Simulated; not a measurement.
Rock-salt LuN was calculated with r²SCAN+SOC (PAW).

Input:

Input:
```yaml
crystal:
  lattice:
    - [0.0, 2.3338796345, 2.3338796345]
    - [2.3338796345, 0.0, 2.3338796345]
    - [2.3338796345, 2.3338796345, 0.0]
  atoms:
    - { symbol: Lu, position: [0.0, 0.0, 0.0] }
    - { symbol: N, position: [0.5, 0.5, 0.5] }
basis:
  ecutwfc: 560
  ecutrho_ratio: 4
  xc_grid: 3
kpoints:
  mp_grid: { grid: [20, 20, 20] }
hamiltonian:
  xc: r2scan
  dispersion: none
  pseudopotentials: { kind: paw }
scf:
  occupations: { method: fermi_dirac, width: 0.05 }
  convergence: { dr2_threshold: 0.0000000002 }
output:
  forces: true
  stress: true
  eigenvalues: true
magnetization:
  noncollinear: true
  spin_orbit: true
```

Output (set-up and result lines):

```
Crystal: 2 atoms, lattice volume = 25.425 Å³
Basis set: ecut = 560 eV, 749 PW (Γ), exchange–correlation on 81×81×81 points (27 copies of the dense FFT grid, shifted against one another)
Bands: 38, of which v1, the nominal top of the filled ones, is band 30 counted from 1 (29 counted from 0)
Symmetry: 48 space group operations + 48 with time reversal
k-points: 256 of 8000
Initial density: superposition of atomic densities (chi_scale 0.1, normalization cell, long waves kept (reshape's long-wave potential 0.00 eV rms))
Functional: x = r2scan, c = r2scan; τ floored in thin density (d = 2e-4 eV/Å³)
spin=Noncollinear: Kerker preconditioning applied to the charge; magnetization (m_x, m_y, m_z) channels mix plain (no charge-response kernel on spin).
SCF 1 converged in 11 iterations: F = -15107.806897 eV  dr2 = 1.98e-10
SCF converged after 11 iterations
Free energy (F): -15107.806897 eV
Internal energy: -15107.806627 eV  (E = F + TS)
E sigma→0 (E₀):  -15107.806762 eV
Fermi energy:    17.850641 eV
--- Forces (eV/Å), atoms counted from 1 ---
  atom   1  Lu     0.00000000    -0.00000000    -0.00000000
  atom   2  N     -0.00000000    -0.00000000    -0.00000000
--- Stress (GPa, compression-positive) ---
        8.249692      -0.000000      -0.000000
        0.000000       8.249692       0.000000
       -0.000000      -0.000000       8.249692
  P = ⅓ Tr σ = 8.2497 GPa (82.497 kbar)
```

The cell is one volume of an energy–volume scan, off the minimum.

The PAW data were made under PBE.

Note: the volume lies 6 % below that of the published cell.

It cost roughly 3 core-minutes of CPU time.

The program is a first-principles code.
